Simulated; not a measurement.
Worked sum: surface energy of the Ag(110) slab, the mean of its two faces

Subject: the surface energy of the Ag(110) slab, the mean of its two faces. Reaction: 13 Ag (fcc) → cell A.

A: a slab of Ag (fcc, Fm-3m) cut along (110), 13 atoms, rectangular cell of 4.15 × 2.93 Å (12.2 Å²), symmetry Pmmm within 0.02 Å, 17.4 Å thick under 16 Å of vacuum, in-plane vectors held at the crystal's; planes from bottom to top: Ag × 13; all atoms within 0.5 Å of the crystal's sites, in a cell too small to show a reconstruction; spin state with PBE: run without spin.

Setting: static, neutral cells (PAW) whose structures rest at the PBE level. The program runs with its PAW set soft_1. Other levels take these structures. The lattices are those relaxed with PBE, so at other levels the solids can be strained, which adds to the spread. A dispersion term (D3(BJ), or D4 for r2SCAN) was computed beside these levels and is taken off wherever the name lacks it.

Total energies of the cells in eV, at zero smearing width. They compare only within one column; the weights balance every element.

```json
[
 {"cell": "A: Ag(110) slab", "atoms": "13", "weight": "+1", "r2SCAN": "-98850.39007", "PBE+D3(BJ)": "-98683.07160"},
 {"cell": "Ag (fcc)", "atoms": "1", "weight": "−13", "r2SCAN": "-7604.00064", "PBE+D3(BJ)": "-7591.17654"}
]
```

r2SCAN: (-98850.39007) − 13 × (-7604.00064) = 1.6183 eV; dividing by 2 × 12.169 Å² and converting at 16.022 J/m² per eV/Å² gives 1.07 J/m².

PBE+D3(BJ): (-98683.07160) − 13 × (-7591.17654) = 2.2234 eV; dividing by 2 × 12.169 Å² and converting at 16.022 J/m² per eV/Å² gives 1.46 J/m².
